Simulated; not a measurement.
## Short convergence ladders for a (110) slab of GaAs (cut from a parent of space group no. 216; 8 atoms in the cell)

```
GaAs
1.0
    5.67825     0.00000     0.00000
    0.00000     4.01513     0.00000
    0.00000     0.00000    20.02272
As Ga
4 4
Direct
  0.25000   0.25000   0.34960
  0.75000   0.75000   0.44987
  0.25000   0.25000   0.55014
  0.75000   0.75000   0.65040
  0.00000   0.25000   0.44987
  0.50000   0.75000   0.34960
  0.00000   0.25000   0.65040
  0.50000   0.75000   0.55014
```

Base method: PBEsol, default PAW files made with PBE (plane waves).

Base settings: basis.ecutwfc = 420 eV; kpoints.mp_grid.grid = 3 5 1; hamiltonian.xc = pbesol; hamiltonian.pseudopotentials = {kind: paw} (the program's default PAW files); scf.occupations.method = fermi_dirac; scf.occupations.width = 0.02 eV.

The count of work is k-points × plane waves × bands × iterations; it is no time. Core times come from one kind of shared machine, to one figure; runs under 30 s give none.

**The vacuum**

The mesh stays at the base's, so the ladder's end is converged at best in this setting alone.

Only quantities that move along the ladder and can be compared are tabulated.

| vacuum between outermost atoms (Å) | free energy less the last step's (meV/atom) | largest difference of a force vector from the last step's (eV/Å) | gap on the mesh (eV) | count of work / last |
|---|---|---|---|---|
| 3.0 | -79.51 | 1.492 | 0.189 | 0.28 |
| 4.0 | -0.92 | 0.248 | 0.330 | 0.31 |
| 5.0 | 2.29 | 0.073 | 0.451 | 0.35 |
| 6.0 | 0.43 | 0.022 | 0.522 | 0.37 |
| 7.0 | -0.02 | 0.007 | 0.554 | 0.36 |
| 8.0 | -0.05 | 0.002 | 0.566 | 0.39 |
| 10.0 | 0.00 | 0.000 | 0.571 | 0.44 |
| 12.0 | 0.00 | 0.000 | 0.572 | 0.50 |
| 14.0 | 0.00 | 0.000 | 0.572 | 0.55 |
| 17.0 | 0.00 | 0.000 | 0.572 | 0.64 |
| 20.0 | 0.01 | 0.000 | 0.572 | 0.72 |
| 25.0 | 0.00 | 0.000 | 0.572 | 0.86 |
| 30.0 | 0.00 | 0.000 | 0.572 | 1.0 |

Smallest vacuum between outermost atoms (Å) that holds the gap on the mesh within 0.01 eV of the last step, with all finer ones: 8.0, at 0.39 of the last step's count of work; the step before is off by 0.018 eV.

Smallest vacuum between outermost atoms (Å) that holds the forces within 0.005 eV/Å of the last step, with all finer ones: 8.0, at 0.39 of the last step's count of work; the step before is off by 0.007 eV/Å.

Smallest vacuum between outermost atoms (Å) that holds the free energy within 0.5 meV/atom of the last step, with all finer ones: 6.0, at 0.37 of the last step's count of work; the step before is off by 2.3 meV/atom.

**The plane-wave cutoff**

The mesh stays at the base's, so the ladder's end is converged at best in this setting alone.

Only quantities that move along the ladder and can be compared are tabulated.

| basis.ecutwfc | free energy less the last step's (meV/atom) | largest difference of a force vector from the last step's (eV/Å) | count of work / last |
|---|---|---|---|
| 210 eV | 4607.53 | 0.023 | 0.14 |
| 250 eV | 961.75 | 0.068 | 0.18 |
| 295 eV | 119.98 | 0.004 | 0.21 |
| 355 eV | 5.32 | 0.004 | 0.27 |
| 420 eV | 1.12 | 0.000 | 0.35 |
| 505 eV | 0.27 | 0.000 | 0.46 |
| 630 eV | 0.08 | 0.000 | 0.65 |
| 840 eV | 0.00 | 0.000 | 1.0 |

Coarsest basis.ecutwfc that holds the free energy within 1 meV/atom of the last step, with all finer ones: 505 eV; the step before is off by 1.1 meV/atom.

Coarsest basis.ecutwfc that holds the forces within 0.01 eV/Å of the last step, with all finer ones: 295 eV, at 0.21 of the last step's count of work; the step before is off by 0.068 eV/Å.

**The depth of the relaxed slab**

On a (110) slab of GaAs (cut from a parent of space group no. 216; 4 atoms in the cell), and deeper slabs.

In this ladder: relax = atoms; relax.f_tol = 0.02 eV/Å.

Surface energy = (E_slab − N e_bulk)/2A, with e_bulk from the bulk crystal on its finest mesh (256 k-points); errors per atom of slab and bulk, whose meshes differ, grow with N.

The mesh stays at the base's, so the ladder's end is converged at best in this setting alone.

Only quantities that move along the ladder and can be compared are tabulated.

| atoms | surface energy (J/m²) | gap on the mesh (eV) | relaxation steps | core time / last (rough) |
|---|---|---|---|---|
| 4 | 0.571 | 1.544 | 6 | – |
| 12 | 0.719 | 0.920 | 6 | 0.4 |
| 16 | 0.729 | 0.871 | 5 | 0.6 |
| 20 | 0.738 | 0.788 | 6 | 1 |

Smallest size that holds the gap on the mesh within 0.1 eV: not settled: the last two steps still differ by 0.083 eV, over half the tolerance, so the ladder does not show it.

Smallest size that holds the surface energy within 0.1 J/m² of the last step, with all finer ones: 12, at about 0.4 of the last step's time; the step before is off by 0.17 J/m².

On the base run: the starting cell has typed, rounded lattice constants, without a prior relaxation at this level. The slab is cut from that crystal, and its faces are unrelaxed. Its lattice was rescaled by up to half a per cent. Spin polarisation is off, though cut faces can carry moments; a gap of a slab can lie between surface states. In the base run, forces exceed 1 eV/Å. Another mesh or the band path of this cell gives a smaller gap, so this value is not converged in the mesh.

Left out of this page: 1 run of the series outside the window shown, repeating another row's setting, or not comparable.

Keys are those of the program.
